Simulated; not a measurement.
C (diamond, its symmetry lowered to Imma by the stress), PBE, rigid bands: Condition of this run: uniaxial stress along [110] of -33 GPa (compression positive) (the target of the relaxation). band gap 3.53 eV, N_c = 2.34e19 cm⁻³ and N_v = 6.36e18 cm⁻³ at 300 K, conductivity masses along y (a = (0.03, 1.80, 1.77) Å; b = (1.80, 0.03, 1.77) Å; c = (1.83, 1.83, 0.00) Å) of 0.301 mₑ (electrons) and 0.346 mₑ (holes). Take k_BT = 0.02585 eV.

Q: What thermal injection velocity √(2k_BT/πm) limits a ballistic channel along the direction named?

A: 9.81e6 cm/s for electrons and 9.15e6 cm/s for holes, a ratio of √(m_h/m_e) = 1.07, for dilute carriers.

Q: A film of it is 8 nm thick, with its normal along the direction named. Estimate the confinement energies in an infinite well.

A: ħ²π²/(2m t²) = 0.376 eV·nm²/(m/mₑ × t²) gives 19.5 meV for electrons and 17.0 meV for holes, so the gap would widen to about 3.57 eV. Finite barriers and nonparabolic bands lower this, and with several valleys or bands the heaviest mass along the normal sets the lowest level, not this average.

Q: What built-in voltage has an abrupt junction with N_A = 1e16 and N_D = 1e17 cm⁻³, all dopants ionised?

A: V_bi = E_g/e − (k_BT/e) ln(N_c N_v/(N_A N_D)) = 3.53 − 0.02585 × 11.91 = 3.22 V. It follows the computed gap one for one.

Rigid, parabolic bands with the computed gap; masses take one relaxation time for all states. Spin-orbit coupling is left out. Geometry: cell and atoms relaxed with PBEsol.
